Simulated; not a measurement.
Density of states of a (001) slab of MgF2 (cut from a parent of space group no. 205; 12 atoms in the cell).

```yaml
crystal:
  lattice:
    - [4.94116, 0.00000, 0.00000]
    - [0.00000, 4.94116, 0.00000]
    - [0.00000, 0.00000, 20.11080]
  atoms:
    - { symbol: Mg, position: [0.00000, 0.50000, 0.43769] }
    - { symbol: Mg, position: [0.50000, 0.50000, 0.56231] }
    - { symbol: Mg, position: [0.50000, 0.00000, 0.43769] }
    - { symbol: Mg, position: [0.00000, 0.00000, 0.56231] }
    - { symbol: F, position: [0.33993, 0.16007, 0.52241] }
    - { symbol: F, position: [0.66007, 0.83993, 0.60220] }
    - { symbol: F, position: [0.16007, 0.83993, 0.39780] }
    - { symbol: F, position: [0.83993, 0.16007, 0.47758] }
    - { symbol: F, position: [0.83993, 0.33993, 0.60220] }
    - { symbol: F, position: [0.16007, 0.66007, 0.52241] }
    - { symbol: F, position: [0.66007, 0.66007, 0.47758] }
    - { symbol: F, position: [0.33993, 0.33993, 0.39780] }
```

Level of theory: PBE (plane waves, PAW).

SCF settings: basis.ecutwfc = 30.9 Ry; kpoints.mp_grid.grid = 5 5 1; hamiltonian.xc = pbe; hamiltonian.pseudopotentials = {kind: paw} (the program's default PAW files); scf.occupations.method = methfessel_paxton; scf.occupations.width = 0.0073 Ry; efield.axis = 3; efield.dipole_correction = true. Keys of the DOS step: output.dos.nscf_kmesh.grid = 5 5 1.

The starting cell comes from a database of computed structures (which also holds hypothetical and non-ambient phases and stackings), without a prior relaxation at this level. The slab is cut from that crystal, and its faces are unrelaxed. Its lattice was rescaled in the plane by a random factor within 2.5 % of one. Spin polarisation is off, as suits a closed-shell ionic insulator; a gap of a slab can lie between surface states.

Total DOS (both spins), as means of the tabulated values in each energy bin; the zero is the program's Fermi level or highest filled level, and the curve is cut to this window. The 5 × 5 × 1 mesh is coarse for dispersive bands, so peaks and dips between neighbouring bins, above all in the conduction band, can come from the sampling:

```json
[
 {"E (eV)": "-7.75", "states/eV/cell": "0.00"},
 {"E (eV)": "-7.25", "states/eV/cell": "0.17"},
 {"E (eV)": "-6.75", "states/eV/cell": "7.73"},
 {"E (eV)": "-6.25", "states/eV/cell": "9.08"},
 {"E (eV)": "-5.75", "states/eV/cell": "9.99"},
 {"E (eV)": "-5.25", "states/eV/cell": "7.06"},
 {"E (eV)": "-4.75", "states/eV/cell": "12.0"},
 {"E (eV)": "-4.25", "states/eV/cell": "13.4"},
 {"E (eV)": "-3.75", "states/eV/cell": "6.98"},
 {"E (eV)": "-3.25", "states/eV/cell": "13.6"},
 {"E (eV)": "-2.75", "states/eV/cell": "12.6"},
 {"E (eV)": "-2.25", "states/eV/cell": "3.40"},
 {"E (eV)": "-1.75", "states/eV/cell": "0.00"},
 {"E (eV)": "-1.25", "states/eV/cell": "0.00"},
 {"E (eV)": "-0.75", "states/eV/cell": "0.00"},
 {"E (eV)": "-0.25", "states/eV/cell": "0.00"},
 {"E (eV)": "0.25", "states/eV/cell": "0.00"},
 {"E (eV)": "0.75", "states/eV/cell": "0.00"},
 {"E (eV)": "1.25", "states/eV/cell": "0.00"},
 {"E (eV)": "1.75", "states/eV/cell": "0.00"},
 {"E (eV)": "2.25", "states/eV/cell": "0.06"},
 {"E (eV)": "2.75", "states/eV/cell": "0.78"},
 {"E (eV)": "3.25", "states/eV/cell": "1.51"},
 {"E (eV)": "3.75", "states/eV/cell": "2.87"},
 {"E (eV)": "4.25", "states/eV/cell": "2.39"},
 {"E (eV)": "4.75", "states/eV/cell": "0.93"},
 {"E (eV)": "5.25", "states/eV/cell": "3.28"}
]
```

The gap on the SCF mesh is 4.69 eV.

Keys are those of the program.
